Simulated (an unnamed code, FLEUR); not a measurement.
A FLEUR input for a self-consistent single point of TiSi₂ (Cmcm, 6 atoms in the cell) (DFT, PBE, all-electron FLAPW (FLEUR), scalar-relativistic valence):

Input of the input generator:

```
TiSi2 crystal
&input film=f /
0.2526651213 -0.9675537900 0.0000000000
0.2526651213 0.9675537900 0.0000000000
0.0000000000 0.0000000000 0.5103345215
13.0151220317
1.0 1.0 1.0

6
22 0.8968800000 0.1031200000 0.7500000000
22 0.1031200000 0.8968800000 0.2500000000
14 0.5582500000 0.4417500000 0.7500000000
14 0.4417500000 0.5582500000 0.2500000000
14 0.2496900000 0.7503100000 0.7500000000
14 0.7503100000 0.2496900000 0.2500000000

&comp jspins=1 /
&kpt div1=7 div2=7 div3=7 /
&end /
```

```xml
<?xml version="1.0" encoding="UTF-8" standalone="no"?>
<fleurInput fleurInputVersion="0.39">
   <comment>
      TiSi2 crystal                                                                                       
   </comment>
   <calculationSetup>
      <cutoffs Kmax="4.1" Gmax="16.4" GmaxXC="16.4" numbands="0"/>
      <scfLoop itmax="100" minDistance="0.00001" maxIterBroyd="25" imix="Anderson" alpha="0.05" precondParam="0.0" spinf="2.0"/>
      <coreElectrons ctail="T" frcor="F" kcrel="0" coretail_lmax="0"/>
      <xcFunctional name="pbe" relativisticCorrections="F"/>
      <magnetism jspins="1"/>
      <soc l_soc="F" theta="0.0" phi="0.0" spav="F"/>
      <expertModes spex="0" secvar="F"/>
      <geometryOptimization l_f="T" forcealpha="1.0" forcemix="BFGS" epsdisp="0.00001" epsforce="0.00001"/>
      <ldaU l_linMix="F" mixParam="0.05" spinf="1.0"/>
   </calculationSetup>
   <cell>
      <bzIntegration valenceElectrons="40.0" mode="gauss" fermiSmearingEnergy="0.00734986">
         <kPointListSelection listName="default-1"/>
         <!-- k-points included here -->
         <xi:include xmlns:xi="http://www.w3.org/2001/XInclude" href="kpts.xml"> </xi:include>
      </bzIntegration>
      <!-- symmetry operations included here -->
      <xi:include xmlns:xi="http://www.w3.org/2001/XInclude" href="sym.xml"> </xi:include>
      <bulkLattice scale="1.0">
         <bravaisMatrix>
            <row-1>    3.2884673868737835   -12.5928306490838349     0.0000000000000000</row-1>
            <row-2>    3.2884673868737835    12.5928306490838349     0.0000000000000000</row-2>
            <row-3>    0.0000000000000000     0.0000000000000000     6.6420660743117281</row-3>
         </bravaisMatrix>
      </bulkLattice>
   </cell>
   <atomSpecies>
      <species name="Titanium (Ti)" element="Ti" atomicNumber="22">
         <mtSphere radius="2.42" gridPoints="853" logIncrement="0.014"/>
         <atomicCutoffs lmax="10" lnonsphr="8"/>
         <electronConfig flipSpins="F">
            <coreConfig>(1s1/2) (2s1/2) (2p1/2) (2p3/2)</coreConfig>
            <valenceConfig>(3s1/2) (3p1/2) (3p3/2) (4s1/2) (3d3/2) (3d5/2)</valenceConfig>
            <stateOccupation state="(3d3/2)" spinUp="0.4" spinDown="0.4"/>
            <stateOccupation state="(3d5/2)" spinUp="0.6" spinDown="0.6"/>
         </electronConfig>
         <energyParameters s="4" p="4" d="3" f="4"/>
         <lo type="SCLO" l="0" n="3" eDeriv="0"/>
         <lo type="SCLO" l="1" n="3" eDeriv="0"/>
      </species>
      <species name="Silicon (Si)" element="Si" atomicNumber="14">
         <mtSphere radius="2.06" gridPoints="727" logIncrement="0.016"/>
         <atomicCutoffs lmax="8" lnonsphr="6"/>
         <electronConfig flipSpins="F">
            <coreConfig>(1s1/2) (2s1/2) (2p1/2) (2p3/2)</coreConfig>
            <valenceConfig>(3s1/2) (3p1/2) (3p3/2)</valenceConfig>
            <stateOccupation state="(3p1/2)" spinUp="0.3333333333333" spinDown="0.3333333333333"/>
            <stateOccupation state="(3p3/2)" spinUp="0.6666666666667" spinDown="0.6666666666667"/>
         </electronConfig>
         <energyParameters s="3" p="3" d="3" f="4"/>
      </species>
   </atomSpecies>
   <atomGroups>
      <atomGroup species="Titanium (Ti)">
         <relPos label="                   1">-.1031200000 .1031200000 -1.000/4.000</relPos>
         <relPos label="                   2">.1031200000 -.1031200000 1.000/4.000</relPos>
         <force calculate="T" relaxXYZ="TTT"/>
      </atomGroup>
      <atomGroup species="Silicon (Si)">
         <relPos label="                   3">-.4417500000 .4417500000 -1.000/4.000</relPos>
         <relPos label="                   4">.4417500000 -.4417500000 1.000/4.000</relPos>
         <force calculate="T" relaxXYZ="TTT"/>
      </atomGroup>
      <atomGroup species="Silicon (Si)">
         <relPos label="                   5">.2496900000 -.2496900000 -1.000/4.000</relPos>
         <relPos label="                   6">-.2496900000 .2496900000 1.000/4.000</relPos>
         <force calculate="T" relaxXYZ="TTT"/>
      </atomGroup>
   </atomGroups>
   <output dos="F" band="F" slice="F">
      <checks vchk="F" cdinf="F"/>
      <bandDOS minEnergy="-.5*Htr" maxEnergy="0.5*Htr" sigma="0.015" storeEVData="T"/>
      <vacuumDOS vacdos="F" integ="F" star="F" nstars="0" locx1="0.0" locy1="0.0" locx2="0.0" locy2="0.0" nstm="0" tworkf="0.0"/>
      <unfoldingBand unfoldBand="F" supercellX="1" supercellY="1" supercellZ="1"/>
      <plotting iplot="0" polar="F">
         <plot TwoD="T" vec1="  1.0  0.0  0.0" vec2="  0.0  1.0  0.0" vec3="  0.0  0.0  1.0" zero="  0.0  0.0  0.0" file="plot"/>
      </plotting>
      <chargeDensitySlicing numkpt="0" minEigenval="0.0" maxEigenval="0.0" nnne="0" pallst="F"/>
      <specialOutput eonly="F"/>
      <magneticCircularDichroism mcd="F" energyLo="-10.0" energyUp="0.0"/>
   </output>
  <!-- We include the file relax.xml here to enable relaxations (see documentation) -->
  <xi:include xmlns:xi="http://www.w3.org/2001/XInclude" href="relax.xml"> <xi:fallback/> </xi:include>
</fleurInput>
```

Task: Translate this input to the unnamed code.

Result: This is the input that was run; spellings and numerical settings could be chosen otherwise.

Unnamed-code input:
```yaml
# TiSi2
crystal:
  lattice:
    - [1.74018200, -6.66383900, 0.00000000]
    - [1.74018200, 6.66383900, 0.00000000]
    - [0.00000000, 0.00000000, 3.51483000]
  atoms:
    - { symbol: Ti, position_ang: [1.74018200, -5.28948884, 2.63612250] }
    - { symbol: Ti, position_ang: [1.74018200, 5.28948884, 0.87870750] }
    - { symbol: Si, position_ang: [1.74018200, -0.77633724, 2.63612250] }
    - { symbol: Si, position_ang: [1.74018200, 0.77633724, 0.87870750] }
    - { symbol: Si, position_ang: [1.74018200, 3.33605108, 2.63612250] }
    - { symbol: Si, position_ang: [1.74018200, -3.33605108, 0.87870750] }
basis:
  ecutwfc: 420.0 eV
kpoints:
  mp_grid:
    grid: [7, 7, 7]
hamiltonian:
  xc: pbe
  pseudopotentials:
    paw: { folder: ./paw }
    kind: paw
scf:
  occupations:
    method: gaussian
    width: 0.2 eV
output:
  forces: true
  eigenvalues: true
  stress: true
```

Basis, cutoffs, solver keys and any potentials are the target program's own. This input uses DFT, PBE, plane waves, PAW files.

The starting cell comes from a database of computed structures (which also holds hypothetical and non-ambient phases and stackings), without a prior relaxation at this level. Its lattice was rescaled by a random factor within 2.5 % of one. For this run, on top of that: lattice scaled by 0.98.
